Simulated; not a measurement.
## NaF, element substitutions

Start from NaF in the rock salt structure (space group Fm-3m, No. 225; a = 4.629 Å).

Each row replaces one element on all its sites; cell and atoms are relaxed.

Method: plane-wave PAW DFT at the PBEsol level (unnamed code 420 eV), spin-orbit coupling left out.

Notes on the quantities. hole mass: degenerate bands, along [100].

```tsv
change	hole mass	electron mass	lattice parameter a
base	–	0.56 mₑ (at Γ)	4.629 Å
Na → H	0.25, 2.8, 2.8 mₑ (at Γ)	0.25 mₑ (at Γ)	3.439 Å
F → Cl	0.60, 2.7, 2.7 mₑ (at Γ)	0.39 mₑ (at Γ)	5.602 Å
Na → Li	–	0.88 mₑ (at Γ)	4.008 Å
F → I	0.36, 1.5, 1.5 mₑ (at Γ)	0.26 mₑ (at Γ)	6.402 Å
```

Spin-orbit coupling, missing from the scalar runs, can matter with I. The levels and masses belong to the bands next to the band gap. Masses are band curvatures over ±0.01 Å⁻¹ around the edge. Stability against distortions was not tested. As relaxed here, HF is a hypothetical phase, not in the database extracts checked.
